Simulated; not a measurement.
Take MoS2 in the 3R-MoS2 type structure (space group R3m, No. 160; layered, stacked along the Cartesian z axis) as the base.

```xyz
3
Lattice="1.5876 0.9166 6.1949 -1.5876 0.9166 6.1949 0.0000 -1.8332 6.1949" Properties=species:S:1:pos:R:3 pbc="T T T"
Mo     0.0000     0.0000     0.0001
S      0.0000     0.0000    13.9441
S      0.0000     0.0000    10.8349
```

Level of theory: r2SCAN+rVV10 (plane waves to 500 eV, PAW, spin-orbit coupling left out).

For the base:

- Lattice parameter a = 3.175 Å
- Hole mass = 0.85 mₑ along k, 0.69 mₑ across (at T)
- Band gap = 1.02 eV
- Gap character = indirect, T → k = (0.167, -1/2, -0.167) in the run's primitive reciprocal basis

Now apply this change: a hydrostatic pressure of 0.3 GPa.

**Question.** How does this affect the lattice parameter a?

**Answer.** The lattice parameter a drops by 0.002 Å (3.175 Å → 3.173 Å).

**Question.** How does this affect the hole mass?

**Answer.** The hole mass changes from 0.85 mₑ along k, 0.69 mₑ across (at T) to 0.86 mₑ along k, 0.66 mₑ across (at T).

**Question.** What happens to the band gap?

**Answer.** The band gap decreases by 0.025 eV to 1.00 eV.

**Question.** How does this affect the gap character?

**Answer.** The gap character changes from indirect, T → k = (0.167, -1/2, -0.167) in the run's primitive reciprocal basis to indirect, T → Γ–S₀ (56 % along).

Load acts through the strain it causes; cell and atoms are relaxed under it. Masses are band curvatures over ±0.01 Å⁻¹ around the edge. Along k means along the line from Γ to the band edge. Whether these cells are dynamically stable was not tested.

The program is a code for electronic structure.
